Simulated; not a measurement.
OH on the 1x1 (0001) surface of hcp Co, ferromagnetic, one in a 1x1 cell, started at the site 'hollow Co-Co-Co over Co at depth 2.0 Å'

Calculation: PBE (plane waves to 420 eV, PAW).

Set-up: 6 atoms, 6.0 Å thick at the start under the adsorbate (thin: gaps and levels are the slab's own); mesh 14x14x1; 0.1 eV smearing; dipole correction on; 2 atoms held, the rest relaxed; no symmetry held; spin-polarised, no spin-orbit, no U, no dispersion correction. At the end it is bonded to 2 Co. In PBE it is, or lies within 0.03 eV of, the lowest of the starts that converged.

```
Property                                                                                                                  Result
--------------------------------------------------------------------------------------  ----------------------------------------
adsorption energy against H2O(g) − ½ H2(g)                                                                               0.62 eV
work function of the top face                                                                                            4.46 eV
change of the work function                                                                                             -0.51 eV
change of the step from the bottom to the top vacuum level, against the clean slab                                      -0.49 eV
energy released by relaxation                                                                                            0.25 eV
height of the binding atom over the mean of the host atoms within 0.3 Å of the top one                                   1.501 Å
magnetic moment of the cell                                                                                              7.26 μB
nearest Co in each of the top 3 layers                                                  Co at 2.00 Å, Co at 3.52 Å, Co at 5.72 Å
largest move of a host atom                                                                                               0.04 Å
cost                                                                                                very roughly 14 core-minutes
```

A negative adsorption energy means that the adsorbate is more stable on the surface than in its reference.
